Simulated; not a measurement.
A 73-atom cell of C interstitial in epsilon TaN, charge 0, off equilibrium (a step of a relaxation). Level of theory: PBE, PAW (plane waves to 420 eV). 4×4×4 Γ-centred k-points, no spin polarisation. The relaxation began from host sites. No random moves were made, so the site's symmetry is held. Other starts of this defect can end lower.

```
73
Lattice="10.455 0.000 0.000 -5.227 9.054 0.000 0.000 0.000 8.764" Properties=species:S:1:pos:R:3 pbc="T T T"
Ta    -0.006    -0.010    -0.001
Ta    -0.068     2.959     1.461
Ta     2.597     1.421     1.461
N     -1.042     1.761    -0.009
N      2.046    -0.022    -0.009
N      1.595     2.763    -0.101
Ta    -0.006    -0.010     2.922
Ta    -0.014     3.017     4.400
Ta     2.620     1.497     4.400
N     -1.042     1.761     2.930
N      2.046    -0.022     2.930
N      1.595     2.763     3.023
Ta     0.002     0.003     5.843
Ta    -0.014     3.017     7.285
Ta     2.620     1.497     7.285
N     -1.036     1.772     5.843
N      2.052    -0.011     5.843
N      1.594     2.761     5.843
Ta    -2.601     4.515    -0.009
Ta    -2.623     7.509     1.461
Ta    -0.057     6.075     1.461
N     -3.637     6.287    -0.004
N     -0.545     4.527     0.006
N     -1.036     7.279    -0.009
Ta    -2.601     4.515     2.930
Ta    -2.617     7.533     4.383
Ta    -0.003     6.043     4.385
N     -3.637     6.287     2.925
N     -0.545     4.527     2.915
N     -1.036     7.279     2.931
Ta    -2.600     4.524     5.843
Ta    -2.617     7.533     7.303
Ta    -0.003     6.043     7.301
N     -3.631     6.296     5.843
N     -0.552     4.532     5.843
N     -1.030     7.285     5.843
Ta     5.211     0.005    -0.009
Ta     5.290     2.988     1.461
Ta     7.814     1.483     1.461
N      4.193     1.792     0.006
N      7.263    -0.006    -0.004
N      6.822     2.742    -0.009
Ta     5.211     0.005     2.930
Ta     5.234     3.019     4.385
Ta     7.832     1.500     4.383
N      4.193     1.792     2.915
N      7.263    -0.006     2.925
N      6.822     2.742     2.931
Ta     5.217     0.010     5.843
Ta     5.234     3.019     7.301
Ta     7.832     1.500     7.303
N      4.201     1.788     5.843
N      7.268     0.004     5.843
N      6.824     2.750     5.843
Ta     2.663     4.612    -0.151
Ta     2.611     7.548     1.461
Ta     5.231     6.035     1.461
N      1.569     6.319    -0.001
N      4.688     4.518    -0.001
N      4.197     7.270    -0.002
Ta     2.663     4.612     3.073
Ta     2.616     7.557     4.388
Ta     5.236     6.044     4.388
N      1.569     6.319     2.923
N      4.688     4.518     2.923
N      4.197     7.270     2.923
Ta     2.628     4.553     5.843
Ta     2.616     7.557     7.298
Ta     5.236     6.044     7.298
N      1.583     6.322     5.843
N      4.683     4.532     5.843
N      4.202     7.279     5.843
C      1.992     3.449     1.461
```

**Question.** Which atoms (counted from 1) feel the largest forces, and how much energy is released by the end of this relaxation?

**Answer.** 
```csv
atom,Fx,Fy,Fz,size (eV/Å)
C73,0.98,1.71,0.00,1.97
N6,-0.35,-0.61,-1.64,1.79
N12,-0.35,-0.61,1.64,1.79
Ta55,-0.28,-0.48,0.49,0.74
Ta61,-0.28,-0.48,-0.49,0.74
```
Relaxation lowers the energy by 1.23 eV.
